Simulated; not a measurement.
Levels about the gap of amorphous germanium selenide (Ge₂₇Se₂₇) (54 atoms in a cell of 1500 Å³, 4.53 g/cm³; zone centre alone, so wide bands show as single levels with stretches between that a denser mesh fills), at the geometry that PBE relaxed, where it gives 0.6 GPa on a denser mesh. The participation number counts the atoms over which a state spreads; weights are charges in smoothed Voronoi cells. The levels come from a single point, so bond lengths are those of that geometry. Method of the levels: PBE, scalar-relativistic without spin-orbit coupling, PAW (unnamed code default set, large-core Se). Sampling: the zone centre alone; Fermi-Dirac width 0.05 eV; no spin polarisation.

A CHGNet melt-quench gave the starting glass, which DFT then relaxed. The hot cell started wider than the set density and was brought back towards it in steps. It is the lowest in DFT energy of 4 quenches. It is a model cell: composition and starting density were chosen by hand, and all elements were melted together. No dispersion term was used. Its density started from a set value of 4.53 and ended at 4.53 g/cm³. The simulated quench (nominally 30 K/ps over its main leg) is rapid and tends to freeze in more defects than a deposited or slowly cooled glass has. One small periodic cell is one sample of the glass; other quenches scatter about these values. The volume was held where the preparation left it and the shape relaxed, at a PBE pressure of 0.6 GPa. Stress components on the final sampling reach 0.6 GPa.

| E - E(highest filled), eV | filling | participation number | largest on | weight Se | weight Ge |
|---|---|---|---|---|---|
| -0.53 | filled | 25.8 | Se, 2 neighbours | 0.69 | 0.31 |
| -0.45 | filled | 33.1 | Se, 2 neighbours | 0.63 | 0.37 |
| -0.37 | filled | 22.8 | Se, 2 neighbours | 0.63 | 0.37 |
| -0.26 | filled | 28.9 | Se, 2 neighbours | 0.62 | 0.38 |
| -0.20 | filled | 21.4 | Se, 2 neighbours | 0.68 | 0.32 |
| -0.05 | filled | 18.8 | Se, 2 neighbours | 0.50 | 0.50 |
| 0.00 | filled | 28.1 | Ge, 3 neighbours | 0.55 | 0.45 |
| 0.75 | empty | 33.6 | Ge, 3 neighbours | 0.46 | 0.54 |
| 0.89 | empty | 31.3 | Ge, 4 neighbours | 0.50 | 0.50 |
| 0.98 | empty | 33.5 | Se, 3 neighbours | 0.55 | 0.45 |
| 1.12 | empty | 37.8 | Ge, 4 neighbours | 0.46 | 0.54 |
| 1.29 | empty | 39.7 | Ge, 3 neighbours | 0.47 | 0.53 |
| 1.33 | empty | 35.7 | Ge, 3 neighbours | 0.38 | 0.62 |
| 1.38 | empty | 27.9 | Ge, 4 neighbours | 0.46 | 0.54 |

Least spread among these is the filled level at -0.05 eV, which still extends over many atoms, both Ge and Se. It is largest on a Se atom, which has 2 neighbours (Ge 2.43 Å, Ge 2.46 Å).
